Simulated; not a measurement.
For B₂O₃ (P3₁21, No. 152), PBE-D3(BJ) (plane waves, PAW) gives:

- equilibrium lattice constant a = 4.366 Å
- c axis length = 8.471 Å

**Question.** What does r²SCAN+rVV10 (PAW) give for the same quantities?

**Answer.** 
- lattice constant a: 4.324 Å (drops by 1.0 %)
- lattice parameter c: 8.222 Å (drops by 2.9 %)

Changes are worked out from the printed values.

Unless a cell is named, each level is at its own relaxed cell (PBE-D3(BJ) 9.32, r²SCAN+rVV10 8.88 Å³/atom).

The program's density-functional and Hartree–Fock values are scalar-relativistic unless marked +SOC, with PAW data made under PBE.
